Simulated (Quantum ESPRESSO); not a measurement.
A user runs Quantum ESPRESSO on the (110) slab of W (cut from a parent of space group no. 229; 10 atoms in the cell) and asks whether the run is sound. The aim is a self-consistent single point with DFT, PBE, plane waves, GBRV 1.5 ultrasoft (PBE) pseudopotentials.

Input as run:

```fortran
&CONTROL
  calculation = 'scf'
  prefix = 'run'
  outdir = './out'
  pseudo_dir = './'
  tprnfor = .true.
  tstress = .true.
/
&SYSTEM
  ibrav = 0
  nat = 10
  ntyp = 1
  ecutwfc = 40
  ecutrho = 320
  occupations = 'smearing'
  smearing = 'marzari-vanderbilt'
  degauss = 0.019992
  tot_charge = 1
/
&ELECTRONS
  conv_thr = 1.0d-10
  mixing_beta = 0.5
/
ATOMIC_SPECIES
W    183.8400  w_pbe_v1.2.uspp.F.UPF
ATOMIC_POSITIONS {crystal}
W     0.00000000    0.75000000    0.28616400
W     0.50000000    0.25000000    0.28616400
W     0.00000000    0.25000000    0.39308200
W     0.50000000    0.75000000    0.39308200
W     0.00000000    0.75000000    0.50000000
W     0.50000000    0.25000000    0.50000000
W     0.00000000    0.25000000    0.60691800
W     0.50000000    0.75000000    0.60691800
W     0.00000000    0.75000000    0.71383600
W     0.50000000    0.25000000    0.71383600
K_POINTS {automatic}
9 7 1  0 0 0
CELL_PARAMETERS {angstrom}
   3.13861700     0.00000000     0.00000000
   0.00000000     4.43867500     0.00000000
   0.00000000     0.00000000    20.96700000
```

Output (repeated stretches shortened):

```
     Found identity + ( -0.5000  0.5000  0.0000) symmetry
     This is a supercell, fractional translations are disabled
     Message from routine setup:
     using ibrav=0 with symmetry is DISCOURAGED, use correct ibrav instead
     G-vector sticks info
     --------------------
   [... lines left out ...]
         5        W      tau(   5) = (   0.0000000   1.0606602   3.3401654  )
         6        W      tau(   6) = (   0.5000000   0.3535534   3.3401654  )
         7        W      tau(   7) = (   0.0000000   0.3535534   4.0544130  )
         8        W      tau(   8) = (   0.5000000   1.0606602   4.0544130  )
         9        W      tau(   9) = (   0.0000000   1.0606602   4.7686607  )
        10        W      tau(  10) = (   0.5000000   0.3535534   4.7686607  )

     number of k points=    20  Marzari-Vanderbilt smearing, width (Ry)=  0.0200
                       cart. coord. in units 2pi/alat
        k(    1) = (   0.0000000   0.0000000   0.0000000), wk =   0.0317460
        k(    2) = (   0.0000000   0.1010152   0.0000000), wk =   0.0634921
        k(    3) = (   0.0000000   0.2020305   0.0000000), wk =   0.0634921
   [... 17 lines left out ...]

     Dense  grid:   190515 G-vectors     FFT dimensions: (  36,  48, 225)

     Smooth grid:    67341 G-vectors     FFT dimensions: (  24,  36, 160)

     Initial potential from superposition of free atoms

     starting charge     138.9966, renormalised to     139.0000

     negative rho (up, down):  6.194E-01 0.000E+00
     Self-consistent Calculation

     iteration #  1     ecut=    40.00 Ry     beta= 0.50

     negative rho (up, down):  6.366E-01 0.000E+00

     total energy              =   -1522.73541351 Ry
     estimated scf accuracy    <      97.55210629 Ry

     iteration #  2     ecut=    40.00 Ry     beta= 0.50

     negative rho (up, down):  6.178E-01 0.000E+00

     total energy              =   -1383.20060644 Ry
     estimated scf accuracy    <    5866.25927973 Ry

     iteration #  3     ecut=    40.00 Ry     beta= 0.50

     negative rho (up, down):  6.338E-01 0.000E+00

     total energy              =   -1585.77812831 Ry
     estimated scf accuracy    <     456.40336773 Ry

   [... 20 blocks of this kind left out ...]

     iteration # 24     ecut=    40.00 Ry     beta= 0.50

     negative rho (up, down):  6.481E-01 0.000E+00

     total energy              =   -1591.63576550 Ry
     estimated scf accuracy    <          9.0E-10 Ry

     iteration # 25     ecut=    40.00 Ry     beta= 0.50

     negative rho (up, down):  6.481E-01 0.000E+00
     End of self-consistent calculation

     the Fermi energy is     8.6225 ev

!    total energy              =   -1591.63576550 Ry
     estimated scf accuracy    <          9.8E-11 Ry
     smearing contrib. (-TS)   =      -0.00536882 Ry
     internal energy E=F+TS    =   -1591.63039668 Ry

     convergence has been achieved in  25 iterations

     negative rho (up, down):  6.481E-01 0.000E+00

     Forces acting on atoms (cartesian axes, Ry/au):

     atom    1 type  1   force =     0.00000000   -0.00000002    0.00580930
     atom    2 type  1   force =    -0.00000000   -0.00000001    0.00580903
     atom    3 type  1   force =     0.00000000   -0.00000002   -0.02736176
     atom    4 type  1   force =     0.00000000    0.00000003   -0.02736201
   [... lines left out ...]
     Total force =     0.055944     Total SCF correction =     0.000057
   [... lines left out ...]

     negative rho (up, down):  6.481E-01 0.000E+00
          total   stress  (Ry/bohr**3)                   (kbar)     P=      -93.43
  -0.00064900   0.00000000   0.00000000          -95.47        0.00        0.00
   0.00000000  -0.00054416   0.00000000            0.00      -80.05        0.00
   0.00000000   0.00000000  -0.00071223            0.00        0.00     -104.77

   JOB DONE.
```

Question: Is this run sound? If not, what is wrong?

Answer: The run is not sound. The fault is an unintended net charge. A charged periodic cell changes the electron count and is neutralised by a uniform background, so energy, forces and pressure belong to another system. To fix it, remove the charge. The run converged in 25 iterations without an error; against the sound input the largest force goes from 0.616 to 0.704 eV/Å.

An input that runs soundly differs in these lines (not the only fix; some lines may just follow from the change or write a value another way):
```diff
-  tot_charge = 1
```

With that input, the run converged in 19 iterations: free energy E − TS -21645.8972 eV; Fermi level (on the code's own zero) 10.15 eV; pressure averaged over the cell with its vacuum -1.61 GPa; largest force (vector length) 0.616 eV/Å (DFT, PBE, plane waves, GBRV 1.5 ultrasoft (PBE) pseudopotentials).

On the sound input: the starting cell comes from a database of computed structures (which also holds hypothetical and non-ambient phases and stackings), without a prior relaxation at this level. The slab is cut from that crystal, and its faces are unrelaxed. Its lattice was rescaled in the plane by a random factor within 2.5 % of one. Spin polarisation is off.
